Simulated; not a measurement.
Consider a (111) superlattice of 1 double layers of MgTe and 5 of CdTe (both in the zinc blende type), in-plane lattice that of MgTe; the cell holds Mg1Te6Cd5 (MgTe held in this type, which need not be the stable form).

Computed with PBE (plane waves to 420 eV, PAW). No spin–orbit coupling; with elements this heavy it can move edges by tenths of an eV. Its k-point mesh 6×6×1, Fermi–Dirac width 0.01 eV.

### Question
Predict its period and gap.

### Answer
| Item | Value |
|---|---|
| period | 23.09 Å |
| in-plane lattice vector | 4.603 Å |
| strain of bulk CdTe held on this lattice, in plane and along the normal | -1.66 %, then +1.26 % |
| PBE gap of the superlattice over the mesh and listed points off it | 0.77 eV |
